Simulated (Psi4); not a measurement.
Psi4 1.11, CCSD(T)/cc-pvdz, cc_type df, scf_type df, freeze_core True: N[SiH2]O[SiH3], 11 atoms. The geometry is a generated start, not checked to be a minimum at this level.

```yaml
task: energy
basis: cc-pvdz
memory: 7 GB
cc_type: df
scf_type: df
freeze_core: true
guess: auto, which took SAD (default)
diis_max_vecs: 10 (default)
scf_initial_accelerator: adiis (default)
e_convergence: 1e-08 (default)
d_convergence: 1e-08 (default)
basis functions (reference run): 99
```

```xyz
11

Si     2.0901     0.0849     0.1680
O      0.4796     0.0821     0.0852
Si    -0.9585    -0.2364    -0.5992
N     -2.0763     0.0547     0.6729
H      2.5690    -1.2914     0.0410
H      2.6039     0.9125    -0.9241
H      2.3879     0.6591     1.4774
H     -1.0556     0.6384    -1.7741
H     -1.0556    -1.6490    -0.9460
H     -1.9284     0.8381     1.2879
H     -3.0561    -0.0931     0.5110
```
Charge 0, spin multiplicity 1.

Differences are taken against the run with method = ccsd(t); no run here is proven converged. One run each, on a shared machine, so no times are given.

Settings tried, all else as in the reference:
- method = fno-ccsd(t), occ_tolerance = 0.0001
- method = fno-ccsd(t), occ_tolerance = 0.003
- method = fno-ccsd(t), occ_tolerance = 0.0003
- method = fno-ccsd(t), occ_tolerance = 0.001

Sort the settings: which keep to the reference within 1.0 meV/atom in energy, and which don't?

Within it: method = fno-ccsd(t), occ_tolerance = 0.0001. Outside: method = fno-ccsd(t), occ_tolerance = 0.0003; method = fno-ccsd(t), occ_tolerance = 0.001; method = fno-ccsd(t), occ_tolerance = 0.003.

```json
[
 {"setting": "the reference", "virtual orbitals kept": "—", "energy against the reference": "—"},
 {"setting": "method = fno-ccsd(t), occ_tolerance = 0.0001", "virtual orbitals kept": "72", "energy against the reference": "+0.11 meV/atom"},
 {"setting": "method = fno-ccsd(t), occ_tolerance = 0.0003", "virtual orbitals kept": "64", "energy against the reference": "+2.2 meV/atom"},
 {"setting": "method = fno-ccsd(t), occ_tolerance = 0.001", "virtual orbitals kept": "41", "energy against the reference": "+21 meV/atom"},
 {"setting": "method = fno-ccsd(t), occ_tolerance = 0.003", "virtual orbitals kept": "32", "energy against the reference": "+55 meV/atom"}
]
```

Total energies are compared; such shifts often cancel in part in energy differences. The FNO energies hold the MP2 energy of the dropped orbitals. Also tried and not ranked: method = fno-ccsd(t), occ_tolerance = 3e-05 (same energy as a listed run); method = fno-ccsd(t), occ_tolerance = 1e-05 (same energy as a listed run); method = fno-ccsd(t), occ_tolerance = 1e-06 (same energy as a listed run). The tolerance is a choice made for this comparison.
